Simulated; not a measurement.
Formation energies of neutral defects against the elements (graphite for carbon, diatomic gases, S8), in chalcopyrite CuGaSe2 (eV), each at one geometry relaxed with PBE and evaluated with PBE, r2SCAN. Set-up: 64-site cell; 2×2×2 shifted k-points; no Hubbard U; the functional closes the host's gap; energies good to tenths of an eV. The rows are drawn at random from this host's settled ones; left out are rows whose spin state changes with the functional.

| defect | PBE | r2SCAN |
|---|---|---|
| Li on the Cu site | -1.72 | -1.95 |
| O on the Se site | -0.66 | -0.52 |
| Na on the Cu site | -0.99 | -1.41 |
| Se vacancy | 2.47 | 3.03 |
| Ga on the Cu site | 1.28 | 1.49 |

PBE less r2SCAN: over the 5 rows with both numbers, mean -0.05 eV, median -0.14 eV, mean size 0.31 eV, from -0.55 to 0.41 eV.
